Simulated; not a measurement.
Band offset of AlP/GaP (001) on AlP by the potential line-up, from a (001) superlattice of 7 double layers of AlP and 13 of GaP (both in the zinc blende type), in-plane lattice that of AlP; the cell holds Al7P20Ga13. Offsets are the edge of GaP less that of AlP.

Levels used, each named beside its values: PBE (plane waves to 420 eV, PAW); HSE06 (plane waves to 420 eV, PAW). Geometries and values that name no level are of the first. No spin–orbit coupling; PBE gaps are too small against experiment. Its k-point mesh 6×6×1, Fermi–Dirac width 0.01 eV. HSE06 ran on meshes of its own (5×5×4); its edges and gaps are taken over the mesh and over extra points off it, mostly where PBE has its edges.

```json
[
 {"quantity (eV)": "valence edge over the bulk's mean potential (HSE06)", "AlP": "2.187", "GaP": "2.930"},
 {"quantity (eV)": "conduction edge over the same (HSE06)", "AlP": "4.504", "GaP": "5.255"}
]
```

In the superlattice the mean electrostatic potential energy in GaP lies -0.209 eV against that in AlP (PBE).

### Question
Work out the offsets and the type of alignment.

### Answer
Valence: 2.930 − (2.187) + (-0.209) = +0.534 eV. Conduction: 5.255 − (4.504) + (-0.209) = +0.542 eV. The junction is type II (staggered).
